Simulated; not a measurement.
Consider Mg₂Si (space group Fm-3m, No. 225; a = 6.3379 Å).

Perturbation: cell and atoms relaxed at a pressure of 0.9 GPa.

Levels (PAW): r2SCAN (500 eV, without spin-orbit coupling); HSE06+SOC (420 eV, with spin-orbit coupling).

The geometry is relaxed with r2SCAN.

- r2SCAN valence-band top at Γ: 0.00, 0.00, 0.00 eV
- r2SCAN lowest conduction level above the VBM at special points: X 0.43 eV; U 1.01 eV; K 1.01 eV; Γ 2.60 eV

With HSE06+SOC at the same geometry, the valence-band top at Γ (three highest Kramers pairs, from the VBM) becomes 0.00, 0.00, -0.04 eV (r2SCAN: 0.00, 0.00, 0.00 eV); the lowest conduction level above the VBM at special points changes from X 0.43 eV; U 1.01 eV; K 1.01 eV; Γ 2.60 eV to X 0.53 eV; U 1.13 eV; K 1.13 eV; Γ 2.62 eV. The threefold valence maximum splits by Δso ≈ 36 meV.

Single points use the geometry relaxed with r2SCAN. Their cutoffs differ, which shifts pressures a little. HSE06 gaps are upper bounds (no full band path). Differences between runs with and without spin-orbit coupling are approximate. The levels and masses belong to the bands next to the band gap. Load acts through the strain it causes; cell and atoms are relaxed under it. Whether these cells are dynamically stable was not tested.
